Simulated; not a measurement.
The parent structure is InN in the zinc blende structure (space group F-43m, No. 216; a = 5.049 Å).

(Cell as relaxed with PBE.)

Levels (PAW): PBE (420 eV, scalar-relativistic without spin-orbit coupling); r2SCAN (500 eV, without spin-orbit coupling).

Each level relaxes its own structure.

```json
[
 {"base": "volume per atom", "PBE": "16.09 Å³", "r2SCAN": "15.62 Å³"},
 {"base": "lattice parameter a", "PBE": "5.049 Å", "r2SCAN": "4.999 Å"},
 {"base": "band gap", "PBE": "zero", "r2SCAN": "zero"}
]
```

Now apply this change: Ga replaces 75.0 % of the In, ordered in a cell of 8 atoms (starting symmetry R3m) and fully relaxed.

| quantity | PBE | r2SCAN |
|---|---|---|
| gap character (in this cell's own zone, which can be folded) | direct at Γ | (withheld) |
| band gap | 0.47 eV | (withheld) |
| mixing energy (to 0.01 eV only: unlike meshes or grids) | +0.06 eV/atom | (withheld) |

**Question.** Given the PBE results, estimate those of r2SCAN.

**Answer.** 
- gap character (in this cell's own zone, which can be folded), r2SCAN: direct at Γ
- band gap, r2SCAN: 0.94 eV
- mixing energy (to 0.01 eV only: unlike meshes or grids), r2SCAN: +0.06 eV/atom

PBE's band gap lies 0.47 eV below r2SCAN's; the two agree on the gap character and mixing energy. Neither level is exact; r2SCAN is the comparison here, not a measurement.

These are small ordered cells, not random alloys; other orderings at the same x differ. Whether these cells are dynamically stable was not tested. The final runs are not spin-polarised. This is not the structure that InN has at room temperature and ambient pressure. This is not the structure that GaN has at room temperature and ambient pressure. The zero or small gap of InN can change with the level of theory. k-point labels follow each cell's own Brillouin zone.
